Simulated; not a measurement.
Start from InSb in the zinc blende structure (space group F-43m, No. 216; a = 6.4497 Å). Axes: x, y, z lie along the cube axes.

Method: LDA (plane waves to 420 eV, PAW, spin-orbit coupling left out).

Before the change:

```
Property                         Value
-----------------------------  -------
Shortest interatomic distance  2.793 Å
```

The change: a pure shear with ε_xy = ε_yx = 0.0114; the atoms relax in the strained cell.

### Question
What does the calculation give for the largest internal atomic displacement after the change?

### Answer
The largest internal atomic displacement comes out as 0.013 Å.

### Question
How does this affect the valley order?

### Answer
The valley order (the lowest conduction-band minima on the path, energy above the VBM, named in the base's zone) is Γ 0.01 eV; L along [1-1-1] 0.26 eV; L along [111] 0.45 eV; a point along [001], about 0.8 Å⁻¹ from Γ 1.00 eV. The Γ entry isn't the usual s-like conduction valley: at this level InSb's bands are inverted, with the s-like level below the p-like ones, and the unstrained crystal has no gap. The shear splits the p-like levels, which leaves one of them just above the VBM. Real InSb has a small gap with the s-like level on top.

### Question
Estimate the effect on the shortest interatomic distance.

### Answer
The shortest interatomic distance decreases by 0.0064 Å to 2.786 Å.

### Question
Estimate the effect on the energy relative to the base.

### Answer
The energy goes up by 1.6 meV/atom.

With Sb present, leaving out spin-orbit coupling can change the band edges. No phonon test of stability was made. The final runs are not spin-polarised.

The program is a code for electronic structure.
